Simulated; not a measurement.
Structure of amorphous Zr20O41Zn (periodic cell):

```
ZnZr20O41
1.0
    9.23409     0.20439    -0.01235
    0.20439     9.21555    -0.16687
   -0.01235    -0.16687     9.25434
Zr O Zn
20 41 1
Direct
  0.71327   0.90253   0.42688
  0.21983   0.34791   0.35075
  0.27864   0.78379   0.80149
  0.37809   0.12468   0.57296
  0.46356   0.91325   0.11577
  0.31780   0.75024   0.43642
  0.06160   0.03579   0.24627
  0.30857   0.18354   0.95876
  0.61739   0.86958   0.77427
  0.94007   0.36765   0.10876
  0.72725   0.12153   0.07689
  0.03668   0.99610   0.59178
  0.28044   0.53621   0.05667
  0.45699   0.47707   0.66567
  0.11037   0.37053   0.73840
  0.72905   0.22691   0.74016
  0.95907   0.75600   0.93180
  0.66302   0.56542   0.94492
  0.78578   0.60830   0.57697
  0.54161   0.39589   0.28549
  0.46187   0.86260   0.33156
  0.67186   0.98444   0.22522
  0.48647   0.65362   0.81367
  0.60529   0.47986   0.47788
  0.34346   0.54416   0.33952
  0.09434   0.32825   0.95553
  0.60539   0.03412   0.58924
  0.32329   0.33185   0.15004
  0.94197   0.19508   0.67226
  0.60142   0.75803   0.57783
  0.03146   0.27280   0.28590
  0.51906   0.51976   0.09858
  0.78684   0.70542   0.79956
  0.73356   0.31170   0.21505
  0.68164   0.46116   0.73294
  0.33100   0.41350   0.86338
  0.86046   0.57613   0.04293
  0.73509   0.04144   0.85711
  0.29157   0.63823   0.62581
  0.28702   0.91356   0.60574
  0.18577   0.11328   0.43864
  0.94226   0.12948   0.08158
  0.50555   0.25848   0.70524
  0.22391   0.15936   0.74767
  0.26562   0.36360   0.57428
  0.50700   0.13205   0.04385
  0.97071   0.49442   0.62218
  0.97812   0.85164   0.12346
  0.75950   0.31879   0.94188
  0.41695   0.95131   0.85764
  0.43504   0.23784   0.38699
  0.12556   0.82826   0.37520
  0.62641   0.80199   0.00189
  0.09776   0.51987   0.20057
  0.90229   0.02701   0.40166
  0.86963   0.85606   0.59678
  0.07401   0.88689   0.80139
  0.80204   0.68857   0.37194
  0.24844   0.04088   0.10927
  0.32171   0.75171   0.04715
  0.13107   0.61874   0.88881
  0.98372   0.69661   0.26997
```

Methods: PBE, scalar-relativistic without spin-orbit coupling; r2SCAN, scalar-relativistic without spin-orbit coupling; HSE06, scalar-relativistic without spin-orbit coupling. Neutral PBE cell, which sets geometry, pressure and energy: sampling: a 2×2×2 Γ-centred mesh; Fermi-Dirac width 0.02 eV; no spin polarisation. Exact exchange is cut at the faces of this 9 Å cell, which leaves hybrid gaps a finite-size error.

The cell was made by melting and quenching with the CHGNet potential and then relaxed with DFT. O atoms were pushed apart during the dynamics, to hinder bonds among them. The hot cell started wider than the set density and was brought back towards it in steps. It is the lowest in DFT energy of 2 quenches. It is a model cell: composition and starting density were chosen by hand, and all elements were melted together. No dispersion term was used. The quench was far faster than any real one, so the model tends to hold more defects than a real film. One small periodic cell is one sample of the glass; other quenches scatter about these values. Volume and shape were free in the relaxation.

Question: Give the pressure, the energy against reference phases and the spacing of the highest filled and lowest empty levels.

Answer: 
| Property | Result |
|---|---|
| Pressure on a 2×2×2 Γ-centred mesh | 0.05 GPa |
| Largest force and stress component on that mesh (the relaxation ran on the zone centre alone) | 0.08 eV/Å and 0.1 GPa |
| Energy relative to monoclinic ZrO2 + wurtzite ZnO (lowest mix at this level among the phases computed, not always the ambient ones) | 16.8 kJ/mol of atoms |
| Level gap on a 2×2×2 Γ-centred mesh (PBE) | 3.23 eV |
| Level gap at the zone centre (PBE) | 3.34 eV |
| Level gap at the zone centre (r2SCAN) | 3.79 eV |
| Level gap at the zone centre (HSE06) | 4.87 eV |
| Distance between the nearest levels spread over more than a fifth of the atoms or a third of the atoms of their main element (six at least) (PBE, zone centre) | 3.63 eV |

Question: At PBE and the zone centre, how localised are the states just below and above the Fermi level (participation number: the atoms over which a state spreads)?

Answer: The highest filled state is spread over 5.3 atoms' worth, largest on O56, with weights by element (charge in smoothed Voronoi cells) O 0.94, Zr 0.06, Zn 0.00. The lowest empty state is spread over 19.5 atoms' worth, largest on Zr3, with weights by element (charge in smoothed Voronoi cells) Zr 0.65, O 0.35, Zn 0.00.

At PBE the levels at the filled edge of the gap are localised (band-tail or defect states), and the nearest spread-out levels lie 3.6 eV apart at the zone centre.

Bonds are counted up to Zr-Zr 3.41 Å, Zr-O 2.90 Å, Zr-Zn 3.05 Å, O-O 1.58 Å, O-Zn 2.26 Å, Zn-Zn 2.68 Å. Two cations that share two anions don't count as bonded, nor two that share one unless they lie closer than Zr-Zr 3.32 Å, Zr-Zn 2.96 Å, Zn-Zn 2.61 Å.

Added carriers, by PBE, scalar-relativistic without spin-orbit coupling on the zone centre alone. Charged cells keep the cell fixed and stand in a uniform background, with no image correction, at a width of 0.01 eV; where the count is odd the moment is locked at 1 μB, unless the neutral cell bore moments. Each starts from the undistorted neutral geometry alone. PBE's self-interaction favours spread-out carriers, so it can miss traps that a hybrid finds.

Question: What happens at PBE when the cell takes an extra electron and the atoms relax?

Answer: Relaxation lowers the charged cell by 0.16 eV. The largest moves are O50 0.15 Å, Zr9 0.10 Å, O46 0.09 Å, Zr3 0.06 Å. The level that holds the added charge spreads over 10.4 atoms' worth, most on Zr3 (weight 0.20): a partly localised carrier. No bond crosses its cut-off with a change of over 0.15 Å (metal-metal contacts aside). Made neutral again at that geometry, the cell lies +0.30 eV from the neutral start.

Question: What happens at PBE when the cell takes a hole and the atoms relax?

Answer: Relaxation lowers the charged cell by 0.54 eV. The largest moves are Zr12 0.30 Å, O56 0.26 Å, O52 0.17 Å, O29 0.15 Å. The level that was emptied spreads over 3.0 atoms' worth, most on O56 (weight 0.48): a localised (trapped) carrier, which neighbours of that atom can share. Bonds broken: Zr12-O52. Made neutral again at that geometry, the cell lies +1.16 eV from the neutral start.
